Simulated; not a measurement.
We consider HgS (model structure, started from the cinnabar type, P3₂21, No. 154, 6 atoms in the cell), described by r²SCAN (PAW).

Input file:

Input:
```yaml
crystal:
  lattice:
    - [4.2691832854, 0.0, 0.0]
    - [-2.1345916427, 3.6972211785, 0.0]
    - [0.0, 0.0, 9.639130059]
  atoms:
    - { symbol: Hg, position: [0.7458674819, 0.0, 0.6666666667] }
    - { symbol: Hg, position: [0.0, 0.7458674819, 0.3333333333] }
    - { symbol: Hg, position: [0.2541325181, 0.2541325181, 0.0] }
    - { symbol: S, position: [0.4715922153, 0.0, 0.1666666667] }
    - { symbol: S, position: [0.0, 0.4715922153, 0.8333333333] }
    - { symbol: S, position: [0.5284077847, 0.5284077847, 0.5] }
basis:
  ecutwfc: 560
  ecutrho_ratio: 4
  xc_grid: 3
kpoints:
  mp_grid: { grid: [12, 12, 4] }
  band_path:
    path:
      - [0.0, 0.0, 0.0]
      - [0.0625, 0.0, 0.0]
      - [0.125, 0.0, 0.0]
      - [0.1875, 0.0, 0.0]
      - [0.25, 0.0, 0.0]
      - [0.3125, 0.0, 0.0]
      - [0.375, 0.0, 0.0]
      - [0.4375, 0.0, 0.0]
      - [0.5, 0.0, 0.0]
      - [0.458333, 0.083333, 0.0]
      - [0.416667, 0.166667, 0.0]
      - [0.375, 0.25, 0.0]
      - [0.333333, 0.333333, 0.0]
      - [0.296296, 0.296296, 0.0]
      - [0.259259, 0.259259, 0.0]
      - [0.222222, 0.222222, 0.0]
      - [0.185185, 0.185185, 0.0]
      - [0.148148, 0.148148, 0.0]
      - [0.111111, 0.111111, 0.0]
      - [0.074074, 0.074074, 0.0]
      - [0.037037, 0.037037, 0.0]
      - [0.0, 0.0, 0.25]
      - [0.0, 0.0, 0.5]
      - [0.0625, 0.0, 0.5]
      - [0.125, 0.0, 0.5]
      - [0.1875, 0.0, 0.5]
      - [0.25, 0.0, 0.5]
      - [0.3125, 0.0, 0.5]
      - [0.375, 0.0, 0.5]
      - [0.4375, 0.0, 0.5]
      - [0.5, 0.0, 0.5]
      - [0.458333, 0.083333, 0.5]
      - [0.416667, 0.166667, 0.5]
      - [0.375, 0.25, 0.5]
      - [0.333333, 0.333333, 0.5]
      - [0.296296, 0.296296, 0.5]
      - [0.259259, 0.259259, 0.5]
      - [0.222222, 0.222222, 0.5]
      - [0.185185, 0.185185, 0.5]
      - [0.148148, 0.148148, 0.5]
      - [0.111111, 0.111111, 0.5]
      - [0.074074, 0.074074, 0.5]
      - [0.037037, 0.037037, 0.5]
      - [0.5, 0.0, 0.25]
      - [0.333333, 0.333333, 0.25]
    npoints: 1
hamiltonian:
  xc: r2scan
  dispersion: none
  pseudopotentials: { paw: { folder: ./paw }, kind: paw }
scf:
  occupations: { method: fermi_dirac, width: 0.01 }
  convergence: { dr2_threshold: 0.0000000006 }
output:
  forces: true
  stress: true
  eigenvalues: true
  write_bands: true
```

The run printed, among other lines:

```
Crystal: 6 atoms, lattice volume = 152.145 Å³
Basis set: ecut = 560 eV, 4591 PW (Γ), exchange–correlation on 108×108×225 points (27 copies of the dense FFT grid, shifted against one another)
Bands: 47, of which v1, the nominal top of the filled ones, is band 39 counted from 1 (38 counted from 0)
Symmetry: 6 space group operations
Space group: P3221 (ITA 154), of the structure as read, at distance tolerance 5.3e-5 Å
k-points: 69 of 576 (time reversal used)
Initial density: superposition of atomic densities (chi_scale 0.1, normalization cell, long waves kept (reshape's long-wave potential 0.00 eV rms))
Functional: x = r2scan, c = r2scan; τ floored in thin density (d = 2e-4 eV/Å³)
SCF iter   1: F=—  HF=-44207.825665 eV  |F-HF|=—  |Δ(HF+E_count)|=         —  Δρ=3.02e-2  dr2=1.11e0  dr2_τ=1.00e-1
SCF iter   2: F=—  HF=-44207.828874 eV  |F-HF|=—  |Δ(HF+E_count)|=   3.21e-3  Δρ=1.74e-2  dr2=3.35e-1  dr2_τ=1.70e-2
  ...
SCF iter   8: F=—  HF=-44207.844153 eV  |F-HF|=—  |Δ(HF+E_count)|=   2.83e-8  Δρ=3.31e-6  dr2=1.86e-8  dr2_τ=3.01e-9
SCF iter   9: F=-44207.844153 eV  HF=-44207.844153 eV  |F-HF|=3.06e-10  |Δ(HF+E_count)|=   4.85e-9  Δρ=5.08e-7  dr2=4.60e-10  dr2_τ=2.92e-11
SCF 1 converged in 9 iterations: F = -44207.844153 eV  dr2 = 4.60e-10
SCF converged after 9 iterations
Free energy (F): -44207.844153 eV
Internal energy: -44207.844153 eV  (E = F + TS)
E sigma→0 (E₀):  -44207.844153 eV
Fermi energy:    8.417246 eV
--- Forces (eV/Å), atoms counted from 1 ---
  atom   1  Hg     0.00027133     0.00000000    -0.00000000
  atom   2  Hg    -0.00013566     0.00023498     0.00000000
  atom   3  Hg    -0.00013566    -0.00023498    -0.00000000
  atom   4  S     -0.00008555     0.00000000    -0.00000000
  atom   5  S      0.00004278    -0.00007409     0.00000000
  atom   6  S      0.00004278     0.00007409    -0.00000000
--- Stress (GPa, compression-positive) ---
        0.009999       0.000000       0.000000
        0.000000       0.009999       0.000000
        0.000000       0.000000       0.019803
  P = ⅓ Tr σ = 0.0133 GPa (0.133 kbar)
```

The PAW data were made under PBE.

A model structure was made by putting elements into a prototype or built by hand; here it ended with the formula and space group of a phase in our tables.
